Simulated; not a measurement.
Take WSe2 (space group P6_3/mmc, No. 194; layered, stacked along the Cartesian z axis) as the base.

```
CELL_PARAMETERS angstrom
      3.27904     0.00000     0.00000
     -1.63952     2.83973     0.00000
      0.00000     0.00000    12.78623
ATOMIC_POSITIONS crystal
  W  0.66667 0.33333 0.75000
  W  0.33333 0.66667 0.25000
  Se 0.66667 0.33333 0.38172
  Se 0.33333 0.66667 0.88172
  Se 0.33333 0.66667 0.61828
  Se 0.66667 0.33333 0.11828
```

Cartesian axes are those of the cell as printed.

Level of theory: PBE-D3(BJ) (PAW; 420 eV plane waves; no spin-orbit coupling).

Strains are applied to the cell and any free atomic positions relax.

One change was made to it. Results:

The energy rises by 3.8 meV/atom; the smallest direct gap drops by 0.11 eV (1.57 eV → 1.46 eV).

Task: Which change produced these results?
(A) uniaxial strain ε_xx = +1.20 %
(B) uniaxial strain ε_xx = +0.60 %
(C) uniaxial strain ε_xx = +3.00 %
(D) uniaxial strain ε_xx = +1.80 %

Result: D, uniaxial strain ε_xx = +1.80 %. For comparison, the energy relative to the base in the other runs: uniaxial strain ε_xx = +3.00 % gives +10 meV/atom; uniaxial strain ε_xx = +1.20 % gives +1.7 meV/atom; uniaxial strain ε_xx = +0.60 % gives +0.4 meV/atom.

Spin-orbit coupling, missing from the scalar runs, can matter with W. Whether these cells are dynamically stable was not tested.
